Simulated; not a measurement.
## NiSi2 under load (space group Immm): band-structure transport figures

Data:

```
NiSi2
1.0
    0.01876     2.71840     2.66165
    2.71840     0.01876     2.66165
    2.73716     2.73716     0.00000
Si Ni
2 1
Cartesian
  1.36858   1.36858   1.32280
  4.10574   4.10574   4.00050
  0.00000   0.00000   0.00000
```

All values below come from PBEsol, rigid bands (plane waves, PAW, scalar-relativistic). Condition of this run: uniaxial stress along [110] of -2 GPa (compression positive) (the target of the relaxation). Cell: cell and atoms relaxed with PBEsol, then loaded as said.

| Property | Result |
|---|---|
| density of states at the Fermi level | 0.873 states/(eV·cell), both spins |
| bare Sommerfeld coefficient | 0.69 mJ/(mol of atoms·K²) |
| Drude plasma energy | 5.6 (x), 5.6 (y), 5.4 (z) eV |
| root-mean-square Fermi velocity | 7.3e5 m/s |
| resistivity times τ | 15.5 (x), 15.5 (y), 16.6 (z) ×10⁻²² Ω·m·s |

A metal at this level (no band gap); rigid bands, thermally averaged at 300 K, both spins. Spin-orbit coupling is left out. τ is one relaxation time for all states.

Treated as nonmagnetic (a ferromagnetic start lost its moment, other orders weren't tried): NiSi2 under load (space group Immm).
